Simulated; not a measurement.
The reference is ScCl (space group R-3m, No. 166; a = 3.459 Å, c = 26.536 Å (hexagonal axes); ferromagnetic; layered, stacked along the Cartesian z axis).

The values are results of r2SCAN+rVV10 (PAW; 500 eV plane waves; no spin-orbit coupling), not measurements.

Base values:

The largest site moment is 0.38 μB and the band gap comes out as zero. The magnetic state is ferromagnetic.

The change: a free-standing slab of 3 layers (12 atoms, 4 a layer) is cut normal to the stacking axis, with 15 Å of vacuum and the in-plane cell relaxed.

Q: Estimate the effect on the excess energy per area of both faces, largest site moment, band gap and magnetic state.

A: The excess energy per area of both faces (slab less bulk energy over the cell's area: twice a surface energy) amounts to 0.2 J/m² (uncertain by up to 0.2 J/m²); the largest site moment stays essentially unchanged (0.38 μB against 0.40 μB); the band gap remains zero; the magnetic state stays ferromagnetic.

The magnetic state is the one reached from the starting moments; the real material's order can differ, and small cells can't hold many antiferromagnetic ones. The excess energy carries the mismatch between the slab's and the bulk's meshes. Whether these cells are dynamically stable was not tested.
